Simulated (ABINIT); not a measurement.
## A short convergence ladder for NiSi₂ (Fm-3m, 3 atoms in the cell)

```yaml
crystal:
  lattice:
    - [0.00000, 2.69688, 2.69688]
    - [2.69688, 0.00000, 2.69688]
    - [2.69688, 2.69688, 0.00000]
  atoms:
    - { symbol: Si, position: [0.25000, 0.25000, 0.25000] }
    - { symbol: Si, position: [0.75000, 0.75000, 0.75000] }
    - { symbol: Ni, position: [0.00000, 0.00000, 0.00000] }
```

Base method: PBE, PAW (JTH v2.0 PBE PAW) (plane waves; ABINIT).

Base settings: pseudos = [Si.GGA_PBE-JTH.xml, Ni.GGA_PBE-JTH.xml]; ecut = 30 Ha; pawecutdg = 60 Ha; pawxcdev = 0; occopt = 7; tsmear = 0.1 eV; ngkpt = 5 5 5; nshiftk = 1; shiftk = 0 0 0; potentials = JTH v2.0 PBE PAW.

**The force threshold of a relaxation**

On NiSi2 (I4mm, 3 atoms in the cell): one atom moved by 0.15 angstrom.

In this ladder: ionmov = 2; ntime = 40.

The mesh stays at the base's, so the ladder's end is converged at best in this setting alone.

Only quantities that move along the ladder and can be compared are tabulated.

```tsv
tolmxf	largest force left (eV/Å)	relaxation steps
0.00389 Ha/bohr	0.0078	3
0.00194 Ha/bohr	0.0078	3
0.000972 Ha/bohr	0.0078	3
0.000583 Ha/bohr	0.0078	3
0.000389 Ha/bohr	0.0078	3
9.72e-05 Ha/bohr	0.0000	4
1.94e-05 Ha/bohr	0.0000	4
```

Coarsest tolmxf that holds the largest force left within 0.005 eV/Å of the last step, with all finer ones: 9.72e-05 Ha/bohr; the step before is off by 0.0077 eV/Å.

On the base run: the starting cell has typed, rounded lattice constants, without a prior relaxation at this level. Its lattice was rescaled by up to half a per cent. Spin polarisation is off.
